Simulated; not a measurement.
BaFI (P4/nmm, No. 129) was calculated with r²SCAN+SOC (PAW).

Settings: plane-wave cutoff 560 eV, 8×8×4 k mesh (along the axes of the cell as run), Fermi–Dirac smearing 0.01 eV, PAW data made under PBE.

Cell (measured lattice):

```
BaFI
1.0
    4.65400     0.00000     0.00000
    0.00000     4.65400     0.00000
    0.00000     0.00000     7.96200
Ba I F
2 2 2
Direct
  0.50000   0.00000   0.17040
  0.00000   0.50000   0.82960
  0.50000   0.00000   0.65220
  0.00000   0.50000   0.34780
  0.00000   0.00000   0.00000
  0.50000   0.50000   0.00000
```

Problem. What does this level give for the band gap?

Solution. 
band gap: 4.10 eV (direct)

Note: cell and atoms aren't relaxed at this level (largest force component 0.07 eV/Å, pressure 0.6 GPa).

Cost on a shared machine: around 14 core-minutes (rough).
